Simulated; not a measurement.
Start from a 12-atom supercell of MoS₂ in the 2H-MoS2 type structure (space group P6_3/mmc, No. 194; a = 3.149 Å, c = 12.091 Å; layered, stacked along the Cartesian z axis) at its relaxed geometry.

Method: PBE-D3(BJ)/PAW, spin-orbit coupling left out, earlier PAW set.

Before the change:

The pressure is 0.0 GPa and the mean distance from the defect site to its nearest host atoms is 2.40 Å.

Now apply this change: one S atom is replaced by Se, atoms relaxed at fixed cell, starting from a slightly rattled geometry.

Question: What does the calculation give for the pressure, largest displacement of a host atom from its site in the perfect cell and mean distance from the defect site to its nearest host atoms after the change?

Answer: The pressure goes from zero to 1.2 GPa; the largest displacement of a host atom from its site in the perfect cell comes out as 0.07 Å; the mean distance from the defect site to its nearest host atoms goes up by 0.12 Å to 2.52 Å.

The cell is small, so the values are those of an ordered compound at a high defect concentration; dilute-limit values will differ. The defect cell was run spin-polarised and its starting moments died away, as expected for an isovalent substitution in a non-magnetic semiconductor.
